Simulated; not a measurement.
A self-consistent single point of MoSi2 (I4mm, 3 atoms in the cell) with the unnamed code

Method: PBE (plane waves, PAW; the unnamed code).

This input was run:

Unnamed-code input:
```yaml
# MoSi2
crystal:
  lattice:
    - [-1.596975, 1.596975, 3.905375]
    - [1.596975, -1.596975, 3.905375]
    - [1.596975, 1.596975, -3.905375]
  atoms:
    - { symbol: Si, position: [0.671401, 0.671401, 0.000000] }
    - { symbol: Si, position: [0.335000, 0.335000, 0.000000] }
    - { symbol: Mo, position: [0.000000, 0.000000, 0.000000] }
basis:
  ecutwfc: 420.0
kpoints:
  mp_grid: { grid: [12, 12, 12] }
hamiltonian:
  xc: pbe
  pseudopotentials: { kind: paw }
scf:
  occupations: { method: gaussian, width: 0.1 }
output:
  forces: true
  eigenvalues: true
  stress: true
```

The program printed (abridged):

```
WARN dft: RAYON_NUM_THREADS=1 ignored (pool sized by the plan → 1); use --threads N
Pseudopotentials: kind: paw
Pseudopotential: Si, paw, valence charge 4
Pseudopotential: Mo, paw, valence charge 14
Crystal: 3 atoms, lattice volume = 39.840 Å³
Basis set: ecut = 420 eV, 769 PW (Γ), exchange–correlation on 64×64×64 points (8 copies of the dense FFT grid, shifted against one another)
Bands: 15, of which v1, the nominal top of the filled ones, is band 11 counted from 1 (10 counted from 0)
Symmetry: 8 space group operations
Space group: I4mm (ITA 107), of the structure as read, at distance tolerance 3.4e-5 Å
k-points: 163 of 1728 (time reversal used)
Initial density: superposition of atomic densities (neutral atoms: chi_scale 0, normalization atom), corrected by the library's trained network
Initial wavefunctions: pseudopotential atomic-orbital guess
Eigensolver: davidson
Functional: x = pbe(κ = 0.804, μ = 0.2195149727645171), c = pbe(β = 0.06672455060314922)
SCF iter   1: F=—  HF=-6229.099584 eV  |F-HF|=—  |Δ(HF+E_count)|=         —  Δρ=5.04e-3  dr2=9.58e-3  ethr=1.77e-3  ⟨swp⟩=5.1  Hψ=13863  notcnv=0
all-band conjugate gradients solve this SCF's bands
preconditioner: auto → none
SCF iter   2: F=—  HF=-6229.097355 eV  |F-HF|=—  |Δ(HF+E_count)|=   2.23e-3  Δρ=1.91e-3  dr2=4.92e-4  ethr=4.35e-5  ⟨swp⟩=2.1  Hψ=5180  notcnv=0
SCF iter   3: F=—  HF=-6229.097453 eV  |F-HF|=—  |Δ(HF+E_count)|=   9.82e-5  Δρ=7.47e-4  dr2=6.11e-5  ethr=2.24e-6  ⟨swp⟩=2.0  Hψ=3323  notcnv=0
SCF iter   4: F=—  HF=-6229.097489 eV  |F-HF|=—  |Δ(HF+E_count)|=   3.54e-5  Δρ=1.14e-4  dr2=2.25e-6  ethr=2.78e-7  ⟨swp⟩=2.0  Hψ=3905  notcnv=0
SCF iter   5: F=—  HF=-6229.097489 eV  |F-HF|=—  |Δ(HF+E_count)|=   8.84e-7  Δρ=2.85e-5  dr2=5.87e-7  ethr=1.02e-8  ⟨swp⟩=2.0  Hψ=3824  notcnv=0
SCF iter   6: F=-6229.097489 eV  HF=-6229.097489 eV  |F-HF|=1.10e-9  |Δ(HF+E_count)|=   1.37e-7  Δρ=5.01e-6  dr2=3.18e-9  ethr=4.55e-10  ⟨swp⟩=3.0  Hψ=9685  notcnv=0
SCF 1 converged in 6 iterations: F = -6229.097489 eV  dr2 = 3.18e-9
SCF converged after 6 iterations
Free energy (F): -6229.097489 eV
Harris-Foulkes:  -6229.097489 eV  (|F-HF|=1.10e-9)
Internal energy: -6229.096224 eV  (E = F + TS)
E sigma→0 (E₀):  -6229.096857 eV
Entropy (-TS):   -0.001266 eV (-0.422 meV/atom)
Fermi energy:    16.184336 eV
--- Per-component energies (eV) ---
  E_band       = -42.889929
  E_kinetic    = 532.217918
  E_local      = -1138.758907  (includes V_loc(G=0)·N_el)
  E_nonlocal   = 192.825571
  E_hartree    = 424.594166
  E_xc         = -298.841027
  E_vxc        = -329.312468  (∫ρ·V_xc dr)
  E_paw        = -4226.880720  (= ΣΔE_a)
  E_vpaw       = -149.050000  (= ΣTr[D̂ρ^β])
  E_aug_tail   = 0.000049  (compensation charges beyond the density's cutoff)
  E_ewald      = -1714.253273
  E_smearing   = -0.001266  (= −TS)
  E_closure    = -0.000000  (closes the sum)
  Σ components = -6229.097489   (vs F -6229.097489, Δ=0.00e0)
--- Forces (eV/Å), atoms counted from 1 ---
  atom   1  Si    -0.00000000     0.00000000    -0.62354422
  atom   2  Si     0.00000000    -0.00000000     0.27000089
  atom   3  Mo     0.00000000    -0.00000000     0.35352403
  max |Σ_I F_I| component: 1.93e-5 eV/Å
--- Stress (GPa, compression-positive) ---
        4.214248       0.000000       0.000000
        0.000000       4.214248       0.000000
        0.000000       0.000000       5.255310
  P = ⅓ Tr σ = 4.5613 GPa (45.613 kbar)
  The stress holds the Pulay correction. Without it, at fixed plane waves, as pw.x and ABINIT print it: P = 4.5216 GPa
--- Band table (eV; the first three rows and the last of 163) ---
  k-point 0: bands = ["-44.5501", "-18.7242", "-18.6121", "-18.6121", "2.6238", "9.8155", "12.7795", "13.1411", "13.4413", "13.4413", "16.5907", "19.2037", "19.2459", "19.8750", "19.8750"]
  k-point 1: bands = ["-44.5476", "-18.7208", "-18.6295", "-18.6270", "2.8390", "10.0067", "12.0794", "12.9072", "13.2086", "14.1858", "15.8373", "18.7143", "19.5962", "19.6148", "19.9656"]
  k-point 2: bands = ["-44.5407", "-18.7115", "-18.6749", "-18.6673", "3.4635", "10.4717", "11.3626", "11.8417", "13.4157", "14.3789", "14.7271", "18.4537", "19.6036", "19.8685", "20.0950"]
  k-point 162: bands = ["-44.5495", "-18.7504", "-18.6139", "-18.6139", "4.4563", "6.1828", "12.6367", "13.8022", "15.5186", "15.5186", "15.6550", "15.6550", "16.7337", "20.8809", "21.5194"]
```

The run converged in 6 iterations.

The starting cell has typed, rounded lattice constants, without a prior relaxation at this level. Its lattice was rescaled by up to half a per cent. One atom was moved a little off its site on purpose. Spin polarisation is off. With a pressure of about 5 GPa the cell is away from its equilibrium volume at this level. The unnamed code's pressure includes its estimate of the finite-basis (Pulay) stress.
